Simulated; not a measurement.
# ZnSe under a change: electrons 1.0×10^21 cm⁻³

Take ZnSe in the zinc blende structure (space group F-43m, No. 216; a = 5.733 Å) as the base.

Perturbation: electron doping at 1.0×10^21 cm⁻³ (0.0471 per cell), with a uniform compensating background at fixed cell and a 300 K Fermi–Dirac width.

The values are results of PBE, PAW, 420 eV (no spin-orbit coupling), not measurements. k-mesh 23×23×23 (Γ-centred); smearing 0.0259 eV (Fermi–Dirac).

```json
[
 {"quantity": "gap between the host's bands", "base": "1.15 eV", "changed": "1.13 eV", "shift": "-0.02 eV"},
 {"quantity": "gap character", "base": "direct at Γ", "changed": "direct at Γ", "shift": "–"},
 {"quantity": "valley order (the lowest conduction-band minima on the path, energy above the VBM, named in the base's zone)", "base": "Γ 1.15 eV; L along ⟨111⟩ 2.49 eV", "changed": "Γ 1.13 eV; L along ⟨111⟩ 2.47 eV", "shift": "–"},
 {"quantity": "Fermi level relative to the doped band's edge (positive inside the band; to 0.05 eV)", "base": "–", "changed": "+1.35 eV", "shift": "–"}
]
```

Final structure:

```yaml
crystal:
  lattice:
    - [0.00000, 2.86650, 2.86650]
    - [2.86650, 0.00000, 2.86650]
    - [2.86650, 2.86650, 0.00000]
  atoms:
    - { symbol: Se, position: [0.75000, 0.75000, 0.75000] }
    - { symbol: Zn, position: [0.00000, 0.00000, 0.00000] }
```
Cell charge -0.047107.

Charged cell with a jellium background: band edges are those of the host's band count, and energies are not comparable with the neutral cell. Relaxations keep the symmetry of their start, so a distortion to a lower symmetry or another phase is not found.
